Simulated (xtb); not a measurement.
xtb 6.7.1, GFN1-xTB: Ca(Cl)(fmdH)(OH2)2 ([OH2]->[Ca]1(<-[OH2])([Cl])[NH]C=[NH]->1), 14 atoms. The geometry is a generated start, not checked to be a minimum at this level.

```
Property                  Result
-----------------  -------------
run flags                 --grad
method                  GFN1-xTB
--acc                1 (default)
--etemp (K)        300 (default)
basis functions               54
valence electrons             42
```

```xyz
14

Ca    -0.1415    -0.1825    -0.1160
Cl     0.5685    -0.4359    -2.5868
C      1.2638     0.4537     1.8849
N      0.9058    -0.7863     1.7022
N      0.8652     1.3752     1.0542
H      1.9042     0.7201     2.7429
H      1.2586    -1.4170     2.4130
H      1.2066     2.3019     1.2877
O     -1.5046     1.2497    -1.2760
H     -1.0819     0.8439    -2.0603
H     -1.1527     2.1471    -1.2474
O     -1.4340    -1.8536    -0.9682
H     -1.7003    -2.7766    -1.0315
H     -0.9575    -1.6399    -1.7986
```

One run each on 1 thread. Values of broydamp tried: 0.02, 0.05, 0.1, 0.2, 0.4 (default), 0.6, 0.8, 1.

Question: Which value of broydamp needs the fewest SCC iterations, and what happens away from it?

Answer: Fewest SCC iterations: 0.6 with 10. The count rises to 20 at 0.02. All converge to one solution.

```csv
broydamp,SCC iterations,end
0.02,20,same solution
0.05,17,same solution
0.1,14,same solution
0.2,12,same solution
0.4 (default),12,same solution
0.6,10,same solution
0.8,13,same solution
1,13,same solution
```
